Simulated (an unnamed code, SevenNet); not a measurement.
## Bulk modulus of α-quartz-type GeO2 (metastable phase): levels of theory against measurement

Reference value: 42 GPa (measured, room temperature, not corrected to a static lattice, from measured elastic constants; as tabulated in Sevik and Bulutay (2007), arXiv:cond-mat/0610176).

| level (code) | value (GPa) | cell (Å³/atom) |
|---|---|---|
| SevenNet-l3i5 | 37.9 | 14.41 |
| LDA (unnamed code) | 38.9 | 12.92 |
| BLYP (unnamed code) | 36.5 | 14.99 |
| PBE (unnamed code) | 36.8 | 14.39 |
| PBE-D3(BJ) (unnamed code) | 39.1 | 13.72 |
| PBEsol-D3(BJ) (unnamed code) | 38.2 | 13.13 |
| r²SCAN-D4 (unnamed code) | … | 13.32 |

### Question
Some entries are withheld; supply them.

### Answer

- r²SCAN-D4 (unnamed code), value (GPa): 41.5

Differences against the reference: SevenNet-l3i5 -9.8 %, LDA -7.4 %, BLYP -13.1 %, PBE -12.4 %, PBE-D3(BJ) -6.9 %, PBEsol-D3(BJ) -9.0 %, r²SCAN-D4 -1.2 %.

The reference is not for a static lattice or low temperature, so close values are not ranked against it.

The measured value isn't corrected to a static lattice, so vibrations enter the comparison. A static lattice is as a rule stiffer than a warm one, by over a tenth in soft solids.  BLYP: the cell is over a tenth larger than the published one: the level's own overestimate first of all, though another phase or state, or a fault of the published cell, is possible. Each level is taken at its own relaxed cell. Cutoffs differ between the levels. The unnamed code's density-functional and Hartree–Fock values are scalar-relativistic unless marked +SOC, with PAW data made under PBE.

Machine-learned potentials (SevenNet-l3i5) are trained on DFT data: a solid inside that data is no test of them.

Differences are worked out from the printed values.
